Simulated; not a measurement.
Related cells compared by their band gap.

Cell A: CuI (zinc blende, F-43m), 2 atoms in the cell; spin state with PBE: run without spin, k-point mesh 10×10×10 on the run's own vectors.
```
CELL_PARAMETERS angstrom
      0.00000     3.03895     3.03895
      3.03895     0.00000     3.03895
      3.03895     3.03895     0.00000
ATOMIC_POSITIONS crystal
  Cu 0.75000 0.75000 0.75000
  I  0.00000 0.00000 0.00000
```

Cell B: CuI (zinc blende, F-43m), 2 atoms in the cell; spin state with PBE: run without spin, k-point mesh 10×10×10 on the run's own vectors.
```
CuI
1.0
    0.00000     3.04022     3.04022
    3.04022     0.00000     3.04022
    3.04022     3.04022     0.00000
Cu I
1 1
Cartesian
  4.56034   4.56034   4.56034
  0.00000   0.00000   0.00000
```

Cell C: AgI (zinc blende, F-43m), 2 atoms in the cell, k-point mesh 10×10×10 on the run's own vectors.
```xyz
2
Lattice="0.0000 3.3129 3.3129 3.3129 0.0000 3.3129 3.3129 3.3129 0.0000" Properties=species:S:1:pos:R:3 pbc="T T T"
Ag     0.0000     0.0000     0.0000
I      1.6565     1.6565     1.6565
```

Computed with an electronic-structure code (plane waves, PAW), the program's default PAW set, cutoff 420 eV, 500 eV for r2SCAN. The structures are at rest with PBE; other levels are single points on them. HSE06 runs on coarser k-point meshes, which give the PBE gaps of the finer ones within 0.03 eV. Neutral cells; Fermi-Dirac smearing of at most 0.05 eV in the solids, energies taken to zero width. The lattices are those relaxed with PBE, so at other levels the solids can be strained, which adds to the spread. The runs are scalar-relativistic, without spin-orbit coupling. The d electrons get no Hubbard U. A dispersion term ran beside these levels; it doesn't touch the electrons. Gaps are highest filled to lowest empty Kohn-Sham level on the run's k-point mesh, states of defects and surfaces included; edges off the mesh make the true gap smaller, and under 0.08 eV counts as none.

Question: What does PBE give for the band gap of each cell (eV)?

Answer: 
```
cell            PBE
----  -------------
A     1.10 (direct)
B     1.10 (direct)
C     1.34 (direct)
```

With PBE the value is lowest for A and B and highest for C.

Question: How do the other levels compare?

Answer: 
| system | r2SCAN | HSE06 |
|---|---|---|
| A | 1.59 (direct) | 2.62 |
| B | 1.59 (direct) | 2.61 |
| C | 1.82 (direct) | 2.50 |

With r2SCAN the value is lowest for A and B and highest for C. With HSE06 the value is lowest for C and highest for A and B, which are the same crystal relaxed twice and differ by less than the k-point mesh can resolve.

The program is a code for electronic structure.
